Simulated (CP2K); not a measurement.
Short convergence ladders for KNbO₃ (Amm2, 5 atoms in the cell)

```
KNbO3
1.0
    4.01838     0.00000     0.00000
    0.00000     4.08329     0.00000
    0.00000     0.01451     4.08326
K Nb O
1 1 3
Direct
  0.50000   0.52059   0.52059
  0.00000   0.99964   0.99964
  0.00000   0.53341   0.02871
  0.00000   0.02871   0.53341
  0.50000   0.03430   0.03430
```

Base method: CP2K with PBEsol, GPW, DZVP-MOLOPT-SR-GTH basis, GTH-PBE potentials (GTH_POTENTIALS).

Base settings: CUTOFF = 500 Ry; REL_CUTOFF = 40 Ry; KPOINTS/SCHEME = MONKHORST-PACK 2 2 2; GAMMA_CENTERED = T; XC_FUNCTIONAL = PBE:PBESOL; K/BASIS_SET = DZVP-MOLOPT-SR-GTH-q9; K/POTENTIAL = GTH-PBE-q9; Nb/BASIS_SET = DZVP-MOLOPT-SR-GTH-q13; Nb/POTENTIAL = GTH-PBE-q13; O/BASIS_SET = DZVP-MOLOPT-SR-GTH-q6.

**The setting basis**

Level: DFT PBEsol, GPW, GTH-PBE potentials. The MOLOPT-SR-GTH rows take them from GTH_POTENTIALS and the MOLOPT-PBE-GTH rows from POTENTIAL_UZH, so differences between the two families may not come from the basis alone.

Moved along: ADDED_MOS, K/BASIS_SET, Nb/BASIS_SET, O/BASIS_SET.

The mesh stays at the base's, so the ladder's end is converged at best in this setting alone.

The sets are ordered by size and need not be nested.

Only quantities that move along the ladder and can be compared are tabulated; the gap is left out on so coarse a mesh.

| basis (functions) | pressure (GPa) | largest difference of a force vector from the last step's (eV/Å) |
|---|---|---|
| SZV-MOLOPT-SR-GTH-q13; SZV-MOLOPT-SR-GTH-q6; SZV-MOLOPT-SR-GTH-q9 (27) | 1.67 | 1.419 |
| DZVP-MOLOPT-PBE-GTH-q13; DZVP-MOLOPT-PBE-GTH-q6; DZVP-MOLOPT-PBE-GTH-q9 (79) | -3.68 | 0.137 |
| DZVP-MOLOPT-SR-GTH-q13; DZVP-MOLOPT-SR-GTH-q6; DZVP-MOLOPT-SR-GTH-q9 (79) | -4.94 | 0.164 |
| TZVP-MOLOPT-PBE-GTH-q13; TZVP-MOLOPT-PBE-GTH-q6; TZVP-MOLOPT-PBE-GTH-q9 (104) | -4.06 | 0.109 |
| TZV2P-MOLOPT-PBE-GTH-q13; TZV2P-MOLOPT-PBE-GTH-q6; TZV2P-MOLOPT-PBE-GTH-q9 (152) | -4.16 | 0.000 |

Coarsest basis (functions) that holds the forces within 0.02 eV/Å: not settled: the last two steps still differ by 0.11 eV/Å, over half the tolerance, so the ladder does not show it.

Coarsest basis (functions) that holds the pressure within 1 GPa of the last step, with all finer ones: DZVP-MOLOPT-PBE-GTH-q13; DZVP-MOLOPT-PBE-GTH-q6; DZVP-MOLOPT-PBE-GTH-q9 (79); the step before is off by 5.8 GPa.

**The setting rel cutoff**

The mesh stays at the base's, so the ladder's end is converged at best in this setting alone.

Only quantities that move along the ladder and can be compared are tabulated; the gap is left out on so coarse a mesh.

```csv
REL_CUTOFF,free energy less the last step's (meV/atom),pressure (GPa),largest difference of a force vector from the last step's (eV/Å)
30 Ry,-1.82,-4.79,0.116
40 Ry,0.00,-4.94,0.001
50 Ry,0.00,-4.94,0.000
100 Ry,0.00,-4.94,0.000
```

Coarsest REL_CUTOFF that holds the pressure within 0.1 GPa of the last step, with all finer ones: 40 Ry; the step before is off by 0.16 GPa.

Coarsest REL_CUTOFF that holds the forces within 0.005 eV/Å of the last step, with all finer ones: 40 Ry; the step before is off by 0.12 eV/Å.

Coarsest REL_CUTOFF that holds the free energy within 1 meV/atom of the last step, with all finer ones: 40 Ry; the step before is off by 1.8 meV/atom.

On the base run: the starting cell comes from a database of computed structures (which also holds hypothetical and non-ambient phases and stackings), without a prior relaxation at this level. Its lattice was rescaled by up to half a per cent. One atom was moved a little off its site on purpose. Values carry the incompleteness of an atom-centred basis. The potentials were made for another functional than the one used. In the base run, with a pressure of about -5 GPa the cell is away from its equilibrium volume at this level. In the base run, forces exceed 1 eV/Å. The mesh is very coarse (it stands for a supercell whose shortest vector is 8 Å): a converged loop gives no converged values here.

Left out of this page: 2 runs of the series unsound by tests on forces, stress, charge or solver warnings.
